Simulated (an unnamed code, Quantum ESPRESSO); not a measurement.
A Quantum ESPRESSO input for a relaxation of cell and atoms of Na3La (Fm-3m, 4 atoms in the cell) (DFT, PBEsol, plane waves, GBRV 1.5 ultrasoft (PBESOL) pseudopotentials):

```fortran
&CONTROL
 calculation = 'vc-relax',
 prefix = 'run',
 outdir = './tmp/',
 pseudo_dir = './',
/
&SYSTEM
 ibrav = 2,
 celldm(1) = 15.802135519,
 nat = 4,
 ntyp = 2,
 ecutwfc = 40,
 ecutrho = 200,
 occupations = 'smearing',
 smearing = 'fermi-dirac',
 degauss = 0.0073499,
/
&ELECTRONS
 conv_thr = 1.0d-9,
 mixing_beta = 0.3,
/
&IONS
/
&CELL
/
ATOMIC_SPECIES
Na    22.9898  na_pbesol_v1.5.uspp.F.UPF
La   138.9055  la_pbesol_v1.uspp.F.UPF
ATOMIC_POSITIONS {crystal}
Na    0.250000000    0.250000000    0.250000000
Na    0.750000000    0.750000000    0.750000000
Na    0.500000000    0.500000000    0.500000000
La    0.000000000    0.000000000    0.000000000
K_POINTS {automatic}
5 5 5  0 0 0
```

Give the unnamed-code input for the same structure, mesh, smearing and functional.

One input that does it (others would too):

Unnamed-code input:
```yaml
crystal:
  lattice:
    - [0.000000, 4.181065, 4.181065]
    - [4.181065, 0.000000, 4.181065]
    - [4.181065, 4.181065, 0.000000]
  atoms:
    - { symbol: Na, position_ang: [2.090533, 2.090533, 2.090533] }
    - { symbol: Na, position_ang: [6.271598, 6.271598, 6.271598] }
    - { symbol: Na, position_ang: [4.181065, 4.181065, 4.181065] }
    - { symbol: La, position_ang: [0.000000, 0.000000, 0.000000] }
basis:
  ecutwfc: 420.0 eV
kpoints:
  mp_grid:
    grid: [5, 5, 5]
hamiltonian:
  xc: pbesol
  pseudopotentials:
    paw: { folder: ./paw }
    kind: paw
scf:
  occupations:
    method: fermi_dirac
    width: 0.1 eV
relax:
  cell: {}
output:
  forces: true
  eigenvalues: true
  stress: true
```

Basis, cutoffs, solver keys and any potentials are the target program's own. This input uses DFT, PBEsol, plane waves, PAW files made with PBE.

The starting cell comes from a database of computed structures (which also holds hypothetical and non-ambient phases and stackings), without a prior relaxation at this level.
